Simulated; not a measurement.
Consider the following.

```xyz
1
Lattice="2.5859 0.0000 0.0000 0.0000 2.5859 0.0000 0.0000 0.0000 2.5859" Properties=species:S:1:pos:R:3 pbc="T T T"
Pt     0.0000     0.0000     0.0000
```

The numbers are results of PBEsol, DFPT electron-phonon coupling, linearised Boltzmann equation (plane waves, PAW, scalar-relativistic), not measurements. How the cell was made: relaxed with this functional, without spin-orbit coupling.

**Question.** What phonon-limited resistivity does this give at 300 K?

**Answer.** 7.3 μΩ·cm.

A metal at this level (no band gap). Only scattering by harmonic phonons is included (no impurities, grain boundaries, electron-electron scattering or thermal expansion). Spin-orbit coupling is left out, which matters with elements this heavy. Phonons are Fourier-interpolated between the q points, which leaves every mode real on the scattering mesh, though the softest lies at only 0.5 meV. A fuller interpolation, with the electrons' part of the phonon self-energy, gave imaginary modes, so this lattice may be dynamically unstable and the resistivity is only a rough figure for a lattice held in this form. Halving the electron mesh (32x32x32) moves the resistivity by up to 6 % at 300 K. Smearing 0.20 eV; phonons on a 5x5x5 q mesh, which this run doesn't test.

Pt (Pm-3m) is not the form stable at room temperature and pressure; it is a hypothetical simple-cubic cell.
